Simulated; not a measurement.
Start from KMgF₃ in the cubic perovskite structure (space group Pm-3m, No. 221; a = 3.991 Å). Axes: x, y, z lie along the cube axes.

The values are results of plane-wave PAW DFT at the PBEsol level (unnamed code 420 eV), no spin-orbit coupling, not measurements.

It is then changed as follows: uniaxial strain ε_zz = +3.00 %, all other strain components held at zero; the atoms relax in the strained cell.

Predict the stress tensor and what it implies for the stiffness.

Stress of the strained cell less that of the base (GPa, compression positive):
```
  -1.10    0.00    0.00
   0.00   -1.10    0.00
   0.00    0.00   -3.53
```

Then −Δσ_ii/ε with ε = 0.0300 gives secant stiffness values (nonlinear terms included at this strain): C33 ≈ 118 GPa, C13 ≈ 37 GPa and C23 ≈ 37 GPa.

As a check, the harmonic strain energy −½ V₀ Δσ:ε is 4.2 meV/atom; the computed energy rise is 4.4 meV/atom.

No phonon test of stability was made.
